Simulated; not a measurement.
## MgSe: band gap against strain

MgSe (rock salt, Fm-3m, 20.230 Å³/atom at rest) under an equal strain ε in the (111) plane with the normal axis free, as in a coherent film. PBEsol in a plane-wave DFT program (PAW, default set), 420 eV, 10×10×10 Γ-centred mesh, Fermi-Dirac smearing 0.05 eV; ions are relaxed within the symmetry of each cell. Gaps are the smallest over the k-mesh and a band path, without spin-orbit coupling; in all rows the valence edge lies at Γ and the conduction edge at about 1.2 Å⁻¹ from Γ.

Here s stands for strain and Eg for gap.

```csv
strain (%),gap (eV)
-2.50,?
-1.25,1.73
-0.83,1.75
-0.42,1.76
0.00,1.78
```

The 4 complete rows are fitted with a straight line, Eg against s. Means: s -0.62500, Eg 1.755. About the means, the sum of products is 0.033300 and the sum of squares of s is 0.86530; the slope is their ratio. Least squares gives Eg = 1.779 + 0.0385·s. Residuals (row less fit): -0.001, 0.003, -0.003, 0.001; standard error 0.003 (degrees of freedom: 2). Over these rows the gap moves by 0.0385 eV per % of strain.

What does the fit predict for Eg at s = -2.50, and how far is the calculated value from it?

Eg = 1.779 + 0.0385 × (-2.50) = 1.683 eV. The calculation gives 1.67 eV, 0.013 eV below the prediction (11.8 % of the range of Eg in the table). The row lies outside the fitted rows, so this is an extrapolation. The fitted rows scatter only by rounding, but the extrapolation magnifies that rounding, so a miss of this size doesn't by itself show that the gap bends away from the line.

Spin-orbit coupling is left out, which can shift this property for MgSe. Rows are the converged runs of the series near zero and its far end; series whose fitted rows scatter by over a few per cent of the range, as at a crossing or softening among them, aren't shown in this form. Most that stay on the fit to the last digits aren't either.
